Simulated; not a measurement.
Three (110) junctions of the zinc blende or diamond type, all on the lattice of Ge.

Plane-wave PAW runs of the program at 420 eV without spin–orbit coupling: superlattices relaxed at PBE give the line-up of the potential, and HSE06 the edges of the strained bulks, on coarser meshes and at the points of PBE's edges. Conduction edges are the lowest valleys, and lattices are PBE's, which mostly lie over measured ones. Materials are held in the type named, stable or not, and perovskites are cubic and untilted by symmetry.

```
junction        valence offset (eV)  conduction offset (eV)
--------------  -------------------  ----------------------
BeTe less AlAs                +0.08                   +0.61
ZnSe less BeTe                -0.78                   -1.22
```

**Question.** What does the direct junction give for ZnSe less AlAs, and how well does transitivity hold?

**Answer.** Valence -0.64 eV and conduction -0.55 eV. The two steps sum to -0.70 eV for the valence edge, so the direct junction departs by +0.06 eV. The bulk edges cancel in the sum, so the departure lies in the three line-ups (interface dipoles, layer thickness, mesh).
